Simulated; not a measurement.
## AlSb, thickness series

Take AlSb in the zinc blende structure (space group F-43m, No. 216; a = 6.1772 Å) as the base. Axes: x, y, z lie along the cube axes.

Free-standing slabs (2 atom(s) a layer) normal to [110] with 15 Å of vacuum; in-plane cell held at bulk. The atoms were relaxed within each slab's starting symmetry, which keeps the single layer flat; a buckled single layer was not tried.

All numbers come from plane-wave PAW DFT at the r2SCAN level (unnamed code 500 eV), no spin-orbit coupling.

Computed cases, in order: 1 layer; 2 layers; 3 layers; 4 layers; 5 layers; 6 layers; 7 layers.

Between which two neighbouring cases does the band gap open or close?

Between 1 layer (zero) and 2 layers (1.73 eV). The whole series: 1 layer: zero; 2 layers: 1.73 eV; 3 layers: 0.30 eV; 4 layers: 1.05 eV; 5 layers: 0.83 eV; 6 layers: 0.97 eV; 7 layers: 0.85 eV.

With Sb present, leaving out spin-orbit coupling can change the band edges. Whether these cells are dynamically stable was not tested. All final runs are without spin polarisation. The zero gap of the flat single layer and the small gap of the 3-layer slab can change with the level of theory.
